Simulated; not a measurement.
Spacing of the highest filled and lowest empty level at the zone centre in eight small model glasses of hand-chosen composition and density, fast-quenched (anions pushed apart in CHGNet runs), each at its PBE geometry, by PBE and by r2SCAN (plane waves, PAW). The cells are the first eight to finish that balance their formal charges, show no moments and no lower geometry on charging where those were tested, and have a gap at both levels; defect levels can set the spacings.

| cell | quench by | pressure (GPa) | levels at the gap | PBE (eV) | experiment, tabulated (eV) |
|---|---|---|---|---|---|
| Si20Al32O88 | CHGNet | 4.1 | localised at the filled edge | 3.81 | - |
| Ti20O43W | CHGNet | 0.0 | localised at both edges | 2.60 | - |
| In24O39La2 | CHGNet | -0.2 | localised at the filled edge | 0.74 | - |
| Si24O49Ba | CHGNet | 1.5 | localised at the filled edge | 4.01 | - |
| Al28O43Na2 | CHGNet | 1.1 | localised at the filled edge | 3.30 | - |
| Ge24S48 | CHGNet | 0.7 | localised at the filled edge | 0.91 | - |
| Ga24O38Zr | CHGNet | 0.7 | localised at the filled edge | 1.59 | - |
| Si30N41Li3 | CHGNet | 2.6 | localised at the filled edge | 2.16 | - |

What does r2SCAN give, and how does it move these values against PBE?

Si20Al32O88 4.43, Ti20O43W 2.94, In24O39La2 1.18, Si24O49Ba 4.64, Al28O43Na2 3.93, Ge24S48 1.08, Ga24O38Zr 2.12, Si30N41Li3 2.57 eV. It raises them by +0.18 to +0.63 eV, +0.47 eV on average. A straight line through the eight gives r2SCAN = 1.09 × PBE +0.25 eV, with a scatter of 0.11 eV.
